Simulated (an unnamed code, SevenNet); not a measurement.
**ZrO2 (P4₂/nmc, No. 137; high-temperature phase): properties by level of theory**

```
level (code)              equilibrium lattice constant a (Å)  lattice parameter c (Å)
------------------------  ----------------------------------  -----------------------
SevenNet-l3i5 (SevenNet)                               3.644                    5.306
PBE-D4 (unnamed code)                                        3.603                    5.236
r²SCAN (unnamed code)                                        3.601                    5.227
r²SCAN+rVV10 (unnamed code)                                  3.594                    5.202
```

The unnamed code's density-functional and Hartree–Fock values are scalar-relativistic unless marked +SOC, with PAW data made under PBE.

Computed values are for the static lattice.

The unnamed code is a quantum-chemistry and plane-wave program.
